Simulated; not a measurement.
Bond-angle distributions (per cent of the angles at each element, bins of 10°) of a relaxed model of amorphous gallium oxide (Ga40O60) at 5.14 g/cm³. All values below come from PBE, scalar-relativistic without spin-orbit coupling (plane waves to 420 eV, PAW).

The cell was made by melting and quenching with the CHGNet potential and then relaxed with DFT. O atoms were pushed apart under 1.9 Å during the dynamics, to hinder bonds among them. The hot cell started wider than the set density and was brought back towards it in steps. It is the lowest in DFT energy of 4 quenches. It is a model cell: composition and starting density were chosen by hand, and all elements were melted together. No dispersion term was used. A short ab initio anneal came between quench and relaxation. Its density started from a set value of 5.09 and ended at 5.14 g/cm³. Cooling (nominally 350 K/ps over its main leg) ran many orders faster than in experiment, which tends to leave more defects and strain. Values belong to this one cell and scatter from quench to quench. Volume and shape were free in the relaxation.

Neighbours within Ga-Ga 2.68 Å, Ga-O 2.34 Å, O-O 1.58 Å count as bonded. Two cations that share two anions don't count as bonded, nor two that share one unless they lie closer than Ga-Ga 2.61 Å.

| angle (°) | at Ga | at O |
|---|---|---|
| 50-60 | 0 | 0 |
| 60-70 | 0 | 0 |
| 70-80 | 8 | 0 |
| 80-90 | 19 | 4 |
| 90-100 | 20 | 14 |
| 100-110 | 17 | 16 |
| 110-120 | 13 | 27 |
| 120-130 | 7 | 25 |
| 130-140 | 5 | 11 |
| 140-150 | 1 | 3 |
| 150-160 | 3 | 0 |
| 160-170 | 4 | 0 |
| 170-180 | 2 | 0 |

They go with these counts of neighbours within the cut-offs, cation contacts included: Ga mean 4.6, most often 4; O mean 3.1, most often 3.
